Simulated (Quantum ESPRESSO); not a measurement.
## Worked example: self-consistent single point of SrAlGe (P-6m2, 3 atoms in the cell) in Quantum ESPRESSO

Method of the run: PBEsol, PseudoDojo standard norm-conserving (PBESOL) pseudopotentials (plane waves; Quantum ESPRESSO).

This input was run:

```fortran
&CONTROL
    calculation = 'scf'
    outdir = './tmp/'
    pseudo_dir = './'
    verbosity = 'high'
    tprnfor = .true.
    tstress = .true.
/
&SYSTEM
    ibrav = 4
    celldm(1) = 8.1192455785
    celldm(3) = 1.112300257059
    nat = 3
    ntyp = 3
    ecutwfc = 80
    occupations = 'smearing'
    smearing = 'fermi-dirac'
    degauss = 0.0036749
/
&ELECTRONS
    conv_thr = 1.0d-10
    mixing_beta = 0.7
/
ATOMIC_SPECIES
Sr    87.6200  Sr.upf
Al    26.9815  Al.upf
Ge    72.6300  Ge.upf
ATOMIC_POSITIONS {angstrom}
Sr    0.0000000000    0.0000000000    0.0000000000
Al    2.1482598649    1.2402984113    2.3895100000
Ge    0.0000000000    2.4805968226    2.3895100000
K_POINTS {automatic}
6 6 5  0 0 0
```

Output (repeated stretches shortened):

```
     G-vector sticks info
     --------------------
     sticks:   dense  smooth     PW     G-vecs:    dense   smooth      PW
     Sum        1459    1459    421                49833    49833    7599

     bravais-lattice index     =            4
     lattice parameter (alat)  =       8.1192  a.u.
     unit-cell volume          =     515.5843 (a.u.)^3
     number of atoms/cell      =            3
     number of atomic types    =            3
     number of electrons       =        27.00
     number of Kohn-Sham states=           18
     kinetic-energy cutoff     =      80.0000  Ry
     charge density cutoff     =     320.0000  Ry
     scf convergence threshold =      1.0E-10
     mixing beta               =       0.7000
     number of iterations used =            8  plain     mixing
     Exchange-correlation= PBESOL
                           (   1   4  10   8   0   0   0)

     crystal axes: (cart. coord. in units of alat)
               a(1) = (   1.000000   0.000000   0.000000 )
               a(2) = (  -0.500000   0.866025   0.000000 )
               a(3) = (   0.000000   0.000000   1.112300 )

     reciprocal axes: (cart. coord. in units 2 pi/alat)
               b(1) = (  1.000000  0.577350 -0.000000 )
               b(2) = (  0.000000  1.154701  0.000000 )
               b(3) = (  0.000000 -0.000000  0.899038 )

     ./Sr.upf
     Pseudo is Norm-conserving + core correction, Zval = 10.0
     Using radial grid of 1834 points,  6 beta functions with:

     ./Al.upf
     Pseudo is Norm-conserving + core correction, Zval =  3.0
     Using radial grid of 1876 points,  6 beta functions with:

     ./Ge.upf
     Pseudo is Norm-conserving + core correction, Zval = 14.0
     Using radial grid of 1560 points,  6 beta functions with:

     atomic species   valence    mass     pseudopotential
     Sr               10.00    87.62000     Sr( 1.00)
     Al                3.00    26.98150     Al( 1.00)
     Ge               14.00    72.63000     Ge( 1.00)

     12 Sym. Ops. (no inversion) found

     point group D_3h (-62m)
     there are  6 classes
   Cartesian axes

     site n.     atom                  positions (alat units)
         1        Sr     tau(   1) = (   0.0000000   0.0000000   0.0000000  )
         2        Al     tau(   2) = (   0.5000000   0.2886751   0.5561501  )
         3        Ge     tau(   3) = (   0.0000000   0.5773503   0.5561501  )

   Crystallographic axes

     site n.     atom                  positions (cryst. coord.)
         1        Sr     tau(   1) = (  0.0000000  0.0000000  0.0000000  )
         2        Al     tau(   2) = (  0.6666667  0.3333333  0.5000000  )
         3        Ge     tau(   3) = (  0.3333333  0.6666667  0.5000000  )

     number of k points=    21  Fermi-Dirac smearing, width (Ry)=  0.0037
                       cart. coord. in units 2pi/alat
        k(    1) = (   0.0000000   0.0000000   0.0000000), wk =   0.0111111
        k(    2) = (   0.0000000   0.0000000   0.1798076), wk =   0.0222222
        k(    3) = (   0.0000000   0.0000000   0.3596151), wk =   0.0222222
   [... 18 lines left out ...]

     Dense  grid:    49833 G-vectors     FFT dimensions: (  48,  48,  54)

     Initial potential from superposition of free atoms

     starting charge      26.9891, renormalised to      27.0000

     Self-consistent Calculation

     iteration #  1     ecut=    80.00 Ry     beta= 0.70
     Davidson diagonalization with overlap

---- Real-time Memory Report at c_bands before calling an iterative solver
            96 MiB given to the printing process from OS
            73 MiB allocation reported by mallinfo(arena+hblkhd)
------------------
     ethr =  1.00E-02,  avg # of iterations =  7.3

     Threshold (ethr) on eigenvalues was too large:
     Diagonalizing with lowered threshold

     Davidson diagonalization with overlap

---- Real-time Memory Report at c_bands before calling an iterative solver
           104 MiB given to the printing process from OS
            77 MiB allocation reported by mallinfo(arena+hblkhd)
------------------
     ethr =  1.75E-04,  avg # of iterations =  7.0

     total energy              =    -251.54292992 Ry
     estimated scf accuracy    <       0.04114419 Ry

     iteration #  2     ecut=    80.00 Ry     beta= 0.70
     Davidson diagonalization with overlap

---- Real-time Memory Report at c_bands before calling an iterative solver
           111 MiB given to the printing process from OS
            90 MiB allocation reported by mallinfo(arena+hblkhd)
------------------
     ethr =  1.52E-04,  avg # of iterations =  4.3

     total energy              =    -251.54892198 Ry
     estimated scf accuracy    <       0.00798562 Ry

     iteration #  3     ecut=    80.00 Ry     beta= 0.70
     Davidson diagonalization with overlap

---- Real-time Memory Report at c_bands before calling an iterative solver
           112 MiB given to the printing process from OS
            92 MiB allocation reported by mallinfo(arena+hblkhd)
------------------
     ethr =  2.96E-05,  avg # of iterations =  3.0

     total energy              =    -251.55104249 Ry
     estimated scf accuracy    <       0.00060376 Ry

   [... 4 blocks of this kind left out ...]

     iteration #  8     ecut=    80.00 Ry     beta= 0.70
     Davidson diagonalization with overlap

---- Real-time Memory Report at c_bands before calling an iterative solver
           120 MiB given to the printing process from OS
            99 MiB allocation reported by mallinfo(arena+hblkhd)
------------------
     ethr =  2.25E-11,  avg # of iterations =  2.3

     total energy              =    -251.55113444 Ry
     estimated scf accuracy    <          4.1E-10 Ry

     iteration #  9     ecut=    80.00 Ry     beta= 0.70
     Davidson diagonalization with overlap

---- Real-time Memory Report at c_bands before calling an iterative solver
           121 MiB given to the printing process from OS
           101 MiB allocation reported by mallinfo(arena+hblkhd)
------------------
     ethr =  1.51E-12,  avg # of iterations =  4.0

     End of self-consistent calculation

          k = 0.0000 0.0000 0.0000 (  6223 PWs)   bands (ev):

   -27.1437 -16.1200 -16.1200 -16.0597 -16.0581 -16.0581  -9.2553  -9.1132
    -9.1132  -2.0540   6.4985   6.9227   6.9227   7.5399   8.7401  10.8814
    10.8814  12.6345

     occupation numbers
     1.0000   1.0000   1.0000   1.0000   1.0000   1.0000   1.0000   1.0000
     1.0000   1.0000   1.0000   1.0000   1.0000   1.0000   0.0000   0.0000
     0.0000   0.0000

          k = 0.0000 0.0000 0.1798 (  6248 PWs)   bands (ev):

   -27.1432 -16.1200 -16.1200 -16.0595 -16.0582 -16.0582  -9.2862  -9.1115
    -9.1115  -1.8921   5.2454   7.0320   7.0320   8.4076   9.4658  10.2371
    10.2372  11.9111

     occupation numbers
     1.0000   1.0000   1.0000   1.0000   1.0000   1.0000   1.0000   1.0000
     1.0000   1.0000   1.0000   1.0000   1.0000   0.0072   0.0000   0.0000
     0.0000   0.0000

   [... 19 blocks of this kind left out ...]

     the Fermi energy is     8.1613 ev

!    total energy              =    -251.55113444 Ry
     estimated scf accuracy    <          3.8E-11 Ry
     smearing contrib. (-TS)   =      -0.00133506 Ry
     internal energy E=F+TS    =    -251.54979938 Ry

     The total energy is F=E-TS. E is the sum of the following terms:
     one-electron contribution =    -121.33798517 Ry
     hartree contribution      =      73.80377077 Ry
     xc contribution           =     -61.96269480 Ry
     ewald contribution        =    -142.05289018 Ry

     convergence has been achieved in   9 iterations

     Forces acting on atoms (cartesian axes, Ry/au):

     atom    1 type  1   force =     0.00000000   -0.00000000    0.00000000
   [... zero for the other atoms too ...]

     Total force =     0.000000     Total SCF correction =     0.000000

          total   stress  (Ry/bohr**3)                   (kbar)     P=      -11.91
  -0.00005285   0.00000000  -0.00000000           -7.77        0.00       -0.00
   0.00000000  -0.00005285   0.00000000            0.00       -7.77        0.00
   0.00000000  -0.00000000  -0.00013727            0.00       -0.00      -20.19

   JOB DONE.
```

The run converged in 9 iterations.

The starting cell comes from a database of computed structures (which also holds hypothetical and non-ambient phases and stackings), without a prior relaxation at this level.
